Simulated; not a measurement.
The parent structure is TiO2 in the rutile structure (space group P4_2/mnm, No. 136; a = 4.591 Å, c = 2.939 Å).

It is then changed as follows: every Ti is replaced by Cr, then cell and atoms are relaxed.

Levels (PAW): PBEsol (420 eV, without spin-orbit coupling); r2SCAN (500 eV, no spin-orbit coupling).

The geometry is relaxed with PBEsol.

- PBEsol largest site moment = 1.70 μB
- PBEsol magnetic state = ferromagnetic
- PBEsol pressure = 0.0 GPa

With r2SCAN at the same geometry, the largest site moment goes up by 0.12 μB, from 1.70 μB to 1.82 μB; the magnetic state remains ferromagnetic; the pressure goes from zero to 4.0 GPa.

Single points use the geometry relaxed with PBEsol. Their cutoffs differ, which shifts pressures a little. No phonon test of stability was made. No Hubbard U is applied and the magnetic state is the run's own (CrO2 ferromagnetic); the moments were started parallel on both Cr atoms of the cell, and no antiferromagnetic order was compared. Spin-polarised in the final run: PBEsol CrO2 and r2SCAN CrO2; the other runs are not.
